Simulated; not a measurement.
Worked example: self-consistent single point of GaAgS2 (I-42d, 8 atoms in the cell) in the unnamed code

Method of the run: PBE (plane waves, PAW; the unnamed code).

Input as run:

Unnamed-code input:
```yaml
# GaAgS2
crystal:
  lattice:
    - [-2.72937000, 2.72937000, 5.37875300]
    - [2.72937000, -2.72937000, 5.37875300]
    - [2.72937000, 2.72937000, -5.37875300]
  atoms:
    - { symbol: Ag, position: [0.75000000, 0.25000000, 0.50000000] }
    - { symbol: Ag, position: [0.00000000, 0.00000000, 0.00000000] }
    - { symbol: Ga, position: [0.25000000, 0.75000000, 0.50000000] }
    - { symbol: Ga, position: [0.50000000, 0.50000000, 0.00000000] }
    - { symbol: S, position: [0.13240000, 0.12500000, 0.50740000] }
    - { symbol: S, position: [0.61760000, 0.62500000, 0.49260000] }
    - { symbol: S, position: [0.37500000, 0.86760000, 0.99260000] }
    - { symbol: S, position: [0.87500000, 0.38240000, 0.00740000] }
kpoints:
  mp_grid: { grid: [7, 7, 7] }
hamiltonian:
  xc: pbe
  pseudopotentials: { kind: paw }
scf:
  occupations: { method: gaussian, width: 0.136 }
output:
  forces: true
  eigenvalues: true
  stress: true
```

Output, abridged:

```
WARN basis.ecutwfc = 420 eV, the default
WARN dft: RAYON_NUM_THREADS=1 ignored (pool sized by the plan → 1); use --threads N
Pseudopotentials: kind: paw
Pseudopotential: Ag, paw, valence charge 19
Pseudopotential: Ga, paw, valence charge 13
Pseudopotential: S, paw, valence charge 6
Crystal: 8 atoms, lattice volume = 160.275 Å³
Basis set: ecut = 420 eV, 3081 PW (Γ), exchange–correlation on 90×90×90 points (8 copies of the dense FFT grid, shifted against one another)
Bands: 53, of which v1, the nominal top of the filled ones, is band 44 counted from 1 (43 counted from 0)
Symmetry: 8 space group operations
Space group: I-42d (ITA 122), of the structure as read, at distance tolerance 5.4e-5 Å
k-points: 40 of 343 (time reversal used)
Initial density: superposition of atomic densities (neutral atoms: chi_scale 0, normalization atom), corrected by the library's trained network
Initial wavefunctions: pseudopotential atomic-orbital guess
Eigensolver: davidson
Functional: x = pbe(κ = 0.804, μ = 0.2195149727645171), c = pbe(β = 0.06672455060314922)
SCF iter   1: F=—  HF=-26358.713773 eV  |F-HF|=—  |Δ(HF+E_count)|=         —  Δρ=8.78e-4  dr2=6.47e-4  ethr=1.77e-3  ⟨swp⟩=6.3  Hψ=7643  notcnv=0
all-band conjugate gradients solve this SCF's bands
preconditioner: auto → Resta (q_TF=auto, 2.469 Å⁻¹)
SCF iter   2: F=—  HF=-26358.715961 eV  |F-HF|=—  |Δ(HF+E_count)|=   2.19e-3  Δρ=3.96e-4  dr2=1.52e-4  ethr=7.35e-7  ⟨swp⟩=3.0  Hψ=4629  notcnv=0
SCF iter   3: F=—  HF=-26358.716208 eV  |F-HF|=—  |Δ(HF+E_count)|=   2.47e-4  Δρ=1.69e-4  dr2=2.95e-5  ethr=1.72e-7  ⟨swp⟩=2.0  Hψ=2956  notcnv=0
SCF iter   4: F=—  HF=-26358.716369 eV  |F-HF|=—  |Δ(HF+E_count)|=   1.60e-4  Δρ=5.07e-5  dr2=3.73e-6  ethr=3.35e-8  ⟨swp⟩=2.0  Hψ=2872  notcnv=0
SCF iter   5: F=—  HF=-26358.716373 eV  |F-HF|=—  |Δ(HF+E_count)|=   4.77e-6  Δρ=1.87e-5  dr2=5.99e-7  ethr=4.24e-9  ⟨swp⟩=2.0  Hψ=3016  notcnv=0
SCF iter   6: F=-26358.716375 eV  HF=-26358.716375 eV  |F-HF|=3.83e-8  |Δ(HF+E_count)|=   1.30e-6  Δρ=3.49e-6  dr2=1.78e-8  ethr=1.14e-10  ⟨swp⟩=6.6  Hψ=8517  notcnv=0
SCF 1 converged in 6 iterations: F = -26358.716375 eV  dr2 = 1.78e-8
SCF converged after 6 iterations
Free energy (F): -26358.716375 eV
Harris-Foulkes:  -26358.716375 eV  (|F-HF|=3.83e-8)
Internal energy: -26358.716374 eV  (E = F + TS)
E sigma→0 (E₀):  -26358.716374 eV
Entropy (-TS):   -0.000001 eV (-0.000 meV/atom)
Fermi energy:    9.001528 eV
--- Per-component energies (eV) ---
  E_band       = -838.905476
  E_kinetic    = 1721.244846
  E_local      = -11095.248602  (includes V_loc(G=0)·N_el)
  E_nonlocal   = 1128.314109
  E_hartree    = 5009.344691
  E_xc         = -897.576203
  E_vxc        = -937.548186  (∫ρ·V_xc dr)
  E_paw        = -14188.827774  (= ΣΔE_a)
  E_vpaw       = -1674.353121  (= ΣTr[D̂ρ^β])
  E_aug_tail   = 0.000396  (compensation charges beyond the density's cutoff)
  E_ewald      = -8035.967837
  E_smearing   = -0.000001  (= −TS)
  E_closure    = -0.000000  (closes the sum)
  Σ components = -26358.716375   (vs F -26358.716375, Δ=0.00e0)
--- Forces (eV/Å), atoms counted from 1 ---
  atom   1  Ag    -0.00000000    -0.00000000    -0.00000000
  atom   2  Ag    -0.00000000     0.00000000    -0.00000000
  atom   3  Ga    -0.00000000    -0.00000000     0.00000000
  atom   4  Ga    -0.00000000     0.00000000     0.00000000
  atom   5  S      0.00000000     1.51925777    -0.00000000
  atom   6  S     -0.00000000    -1.51925777     0.00000000
  atom   7  S     -1.51925777    -0.00000000    -0.00000000
  atom   8  S      1.51925777     0.00000000     0.00000000
  max |Σ_I F_I| component: 2.22e-16 eV/Å
--- Stress (GPa, compression-positive) ---
        8.063971       0.000000       0.000000
       -0.000000       8.063971      -0.000000
        0.000000       0.000000       7.139015
  P = ⅓ Tr σ = 7.7557 GPa (77.557 kbar)
  The stress holds the Pulay correction. Without it, at fixed plane waves, as pw.x and ABINIT print it: P = 7.7156 GPa
--- Band table (eV; the first three rows and the last of 40) ---
  k-point 0: bands = ["-82.6528", "-82.6527", "-46.1748", "-46.1724", "-46.1569", "-46.1569", "-46.1559", "-46.1559", "-6.6750", "-6.6750", "-6.6746", "-6.4935", "-6.4745", "-6.4745", "-6.4243", "-6.4117", "-6.4116", "-6.3924", "-5.7558", "-4.0787", [...]
  k-point 1: bands = ["-82.6528", "-82.6527", "-46.1747", "-46.1725", "-46.1569", "-46.1569", "-46.1559", "-46.1559", "-6.6805", "-6.6774", "-6.6683", "-6.4971", "-6.4903", "-6.4760", "-6.4226", "-6.4116", "-6.4103", "-6.3930", "-5.6300", "-4.1673", [...]
  k-point 2: bands = ["-82.6528", "-82.6527", "-46.1744", "-46.1729", "-46.1567", "-46.1567", "-46.1561", "-46.1560", "-6.6901", "-6.6825", "-6.6510", "-6.5361", "-6.4902", "-6.4796", "-6.4189", "-6.4118", "-6.4070", "-6.3950", "-5.3114", "-4.3723", [...]
  k-point 39: bands = ["-82.6528", "-82.6528", "-46.1737", "-46.1736", "-46.1571", "-46.1571", "-46.1557", "-46.1557", "-6.6845", "-6.6797", "-6.6166", "-6.6064", "-6.4675", "-6.4639", "-6.4250", "-6.4241", "-6.3959", "-6.3955", "-4.9727", [...]
```

The run converged in 6 iterations.

The starting cell was generated: these elements placed on a structure prototype, without a prior relaxation; it need not be a known phase or ordering of this composition. With a pressure of about 8 GPa the cell is away from its equilibrium volume at this level. Forces in this geometry exceed 1 eV/Å. The unnamed code's pressure includes its estimate of the finite-basis (Pulay) stress.
